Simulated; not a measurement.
(Sc,Zr)Al3: Al₂₄ScZr₇

A 32-atom cell of (Sc,Zr)Al3 started in the Cu3Au (L1_2) type structure, site fractions Sc 0.125, Zr 0.875, short-range order -0.14 in the first shell of the mixed sites (0 is random, a negative value favours unlike neighbours), space group Pm-3m at the end, an ordered arrangement that its symmetry holds.

The mixing enthalpy is taken against the end members in the Cu3Au (L1_2) type type (which need not be the stable form of Al3Sc and Al3Zr), relaxed in the same cell and mesh.

These are PBE (plane waves to 420 eV, PAW) values and carry that method's errors. No spin–orbit coupling. Its k-point mesh 4×4×4, Fermi–Dirac width 0.05 eV.

The volume per atom is 17.30 Å³, the Al–Zr bonds is 2.904 Å on average, from 2.901 to 2.914 (84) and the Al–Sc bonds is 2.892 Å on average, from 2.892 to 2.892 (12). The mixing enthalpy per site of the mixed sublattice comes out as -5 meV. The departure of the mean lattice parameter from Vegard's line is under 0.15 %, inside the noise of the relaxations.

```yaml
crystal:
  lattice:
    - [8.21056, 0.00000, 0.00000]
    - [0.00000, 8.21056, 0.00000]
    - [0.00000, 0.00000, 8.21056]
  atoms:
    - { symbol: Zr, position: [0.00000, 0.00000, 0.00000] }
    - { symbol: Zr, position: [0.00000, 0.00000, 0.50000] }
    - { symbol: Zr, position: [0.00000, 0.50000, 0.00000] }
    - { symbol: Sc, position: [0.00000, 0.50000, 0.50000] }
    - { symbol: Zr, position: [0.50000, 0.00000, 0.00000] }
    - { symbol: Zr, position: [0.50000, 0.00000, 0.50000] }
    - { symbol: Zr, position: [0.50000, 0.50000, 0.00000] }
    - { symbol: Zr, position: [0.50000, 0.50000, 0.50000] }
    - { symbol: Al, position: [0.24983, 0.00000, 0.25017] }
    - { symbol: Al, position: [0.24983, 0.00000, 0.74983] }
    - { symbol: Al, position: [0.24904, 0.50000, 0.25096] }
    - { symbol: Al, position: [0.24904, 0.50000, 0.74904] }
    - { symbol: Al, position: [0.75017, 0.00000, 0.25017] }
    - { symbol: Al, position: [0.75017, 0.00000, 0.74983] }
    - { symbol: Al, position: [0.75096, 0.50000, 0.25096] }
    - { symbol: Al, position: [0.75096, 0.50000, 0.74904] }
    - { symbol: Al, position: [0.00000, 0.25096, 0.25096] }
    - { symbol: Al, position: [0.00000, 0.25096, 0.74904] }
    - { symbol: Al, position: [0.00000, 0.74904, 0.25096] }
    - { symbol: Al, position: [0.00000, 0.74904, 0.74904] }
    - { symbol: Al, position: [0.50000, 0.25017, 0.25017] }
    - { symbol: Al, position: [0.50000, 0.25017, 0.74983] }
    - { symbol: Al, position: [0.50000, 0.74983, 0.25017] }
    - { symbol: Al, position: [0.50000, 0.74983, 0.74983] }
    - { symbol: Al, position: [0.24983, 0.25017, 0.00000] }
    - { symbol: Al, position: [0.24904, 0.25096, 0.50000] }
    - { symbol: Al, position: [0.24983, 0.74983, 0.00000] }
    - { symbol: Al, position: [0.24904, 0.74904, 0.50000] }
    - { symbol: Al, position: [0.75017, 0.25017, 0.00000] }
    - { symbol: Al, position: [0.75096, 0.25096, 0.50000] }
    - { symbol: Al, position: [0.75017, 0.74983, 0.00000] }
    - { symbol: Al, position: [0.75096, 0.74904, 0.50000] }
```
